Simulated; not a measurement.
Levels about the gap of amorphous Si24O56Al2P2 (84 atoms in a cell of 1244 Å³, 2.25 g/cm³; zone centre alone, so wide bands show as single levels with stretches between that a denser mesh fills), at the geometry that PBE relaxed, where it gives -0.5 GPa on a denser mesh. The participation number counts the atoms over which a state spreads; weights are charges in smoothed Voronoi cells. The levels come from a single point, so bond lengths are those of that geometry. Method of the levels: PBE, scalar-relativistic without spin-orbit coupling. Sampling: the zone centre alone; Fermi-Dirac width 0.02 eV; no spin polarisation. At PBE the levels at the filled edge of the gap are localised (band-tail or defect states). The lowest empty levels are largest on Si atoms with only 3 neighbours and spread over fewer atoms than most of those above them, so the gap of 3.62 eV at the zone centre is no gap between spread-out bands.

The cell was made by melting and quenching with the CHGNet potential and then relaxed with DFT. O atoms were pushed apart under 1.9 Å during the dynamics, to hinder bonds among them. The hot cell started wider than the set density and was brought back towards it in steps. It is the lowest in DFT energy of 2 quenches. It is a model cell: composition and starting density were chosen by hand, and all elements were melted together. No dispersion term was used. Its density started from a set value of 2.25 and ended at 2.25 g/cm³. The quench (nominally 400 K/ps over its main leg) was far faster than any real one, so the model tends to hold more defects than a real film. Values belong to this one cell and scatter from quench to quench. The volume was held where the preparation left it, at a PBE pressure of -0.5 GPa (tension). Stress components on the final sampling reach 1.8 GPa.

| E - E(highest filled), eV | filling | participation number | largest on | weight O | weight Si | weight P | weight Al |
|---|---|---|---|---|---|---|---|
| -0.86 | filled | 8.0 | O, 2 neighbours | 0.94 | 0.04 | 0.01 | 0.02 |
| -0.74 | filled | 9.6 | O, 2 neighbours | 0.95 | 0.04 | 0.00 | 0.01 |
| -0.68 | filled | 11.0 | O, 2 neighbours | 0.95 | 0.03 | 0.00 | 0.01 |
| -0.64 | filled | 4.4 | O, 2 neighbours | 0.95 | 0.03 | 0.01 | 0.01 |
| -0.43 | filled | 4.1 | O, 2 neighbours | 0.94 | 0.04 | 0.00 | 0.01 |
| -0.17 | filled | 2.9 | O, 2 neighbours | 0.94 | 0.05 | 0.00 | 0.01 |
| 0.00 | filled | 2.4 | O, 2 neighbours | 0.95 | 0.04 | 0.00 | 0.01 |
| 3.62 | empty | 11.5 | Si, 3 neighbours | 0.59 | 0.39 | 0.01 | 0.01 |
| 4.53 | empty | 18.1 | Si, 3 neighbours | 0.58 | 0.38 | 0.01 | 0.03 |
| 4.88 | empty | 4.9 | Si, 3 neighbours | 0.49 | 0.49 | 0.00 | 0.02 |
| 5.31 | empty | 41.4 | O, 3 neighbours | 0.63 | 0.31 | 0.01 | 0.04 |
| 5.73 | empty | 44.2 | P, 4 neighbours | 0.65 | 0.28 | 0.05 | 0.02 |
| 5.89 | empty | 43.3 | Si, 4 neighbours | 0.66 | 0.31 | 0.02 | 0.01 |
| 6.11 | empty | 39.5 | O, 2 neighbours | 0.63 | 0.33 | 0.03 | 0.02 |

Most localised among these is the filled level at +0.00 eV, on a O atom, which has 2 neighbours (Si 1.60 Å, Al 1.92 Å).
